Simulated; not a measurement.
# ReB2 (P6₃/mmc, No. 194)

Method: PBE (PAW).

Numerical settings: plane-wave cutoff 500 eV, no spin polarisation, scalar-relativistic PAW data made under PBE.

Cell: relaxed at this level.

```
Property                              Result
------------------------------  ------------
equilibrium volume per atom     9.16 Å³/atom
equilibrium lattice constant a       2.910 Å
c axis length                        7.496 Å
```

Spin–orbit coupling is not included.

Static lattice: no zero-point or thermal effects.
